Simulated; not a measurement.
We consider cubic perovskite CsPbF3, described by r²SCAN (PAW).

Numerical settings: plane-wave cutoff 560 eV, 8×8×8 k mesh, Fermi–Dirac smearing 0.01 eV, scalar-relativistic PAW data made under PBE.

Pressure at four volumes; x = ln(V/22.575 Å³). One pressure is withheld.

| V (Å³/atom) | x | P (GPa) |
|---|---|---|
| 21.221 | -0.0619 | ? |
| 21.672 | -0.0408 | 2.06 |
| 22.575 | 0.0000 | 0.00 |
| 23.930 | 0.0583 | -2.32 |

Question: Pass a parabola P(x) through the three rows shown, estimate the bulk modulus and its pressure derivative near zero pressure, and predict the withheld pressure.

Answer: Slopes between the rows: (0.00 − (2.06))/(0.0000 − (-0.0408)) = -50.49 and (-2.32 − (0.00))/(0.0583 − (0.0000)) = -39.79 GPa. Their difference over the span 0.0991 is c = 10.70/0.0991 = 108.0 GPa, so P(x) = 2.06 + (-50.49)(x − (-0.0408)) + 108.0 (x − (-0.0408))(x − (0.0000)). At the middle row B = −dP/dx = −[-50.49 + 108.0 × 0.0408] = 46.1 GPa, and B′ = dB/dP = 2c/B = 4.7. At x = -0.0619 the parabola gives 3.27 GPa; the run gives 3.29 GPa. The Birch–Murnaghan fit to the energies at all volumes has B0 = 45.8 GPa and B′ = 4.8.

Spin–orbit coupling is not included; it can shift volumes and moduli of such heavy elements.

The program is a first-principles code.
